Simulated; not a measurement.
A calculation on Ta2O5 (monoclinic, C2/m or very nearly so, 7 atoms in the cell; start mp-1179062) returned cohesive energy 7.73 eV/atom, band gap 3.22 eV.

Q: Which level of theory produced these numbers?
A) PBEsol
B) r²SCAN+rVV10
C) r²SCAN
D) LDA

A: A, PBEsol

The others give: r²SCAN 7.24 eV/atom, 3.69 eV; r²SCAN+rVV10 7.49 eV/atom, 2.58 eV; LDA 8.42 eV/atom, 3.06 eV.

Unless a cell is named, each level is at its own relaxed cell (LDA 16.53, PBEsol 17.91, r²SCAN 17.52, r²SCAN+rVV10 13.30 Å³/atom). Under r²SCAN+rVV10 the open starting structure collapsed to a much denser one, so its gap and cohesive energy belong to a different structure and don't show the effect of the functional alone.

Levels without +SOC have no spin–orbit coupling; where heavier elements are present it shifts gaps, mostly down, and can invert bands. Density-functional gaps are differences of (generalised) Kohn–Sham levels.

Caveats: the relaxation could not lower the start's symmetry, so the cell can be a saddle point above a distorted one (r²SCAN, r²SCAN+rVV10, LDA, PBEsol). The program's density-functional and Hartree–Fock values are scalar-relativistic unless marked +SOC, with PAW data made under PBE.

A start named mp-… is a Materials Project structure, which need not be a measured phase.
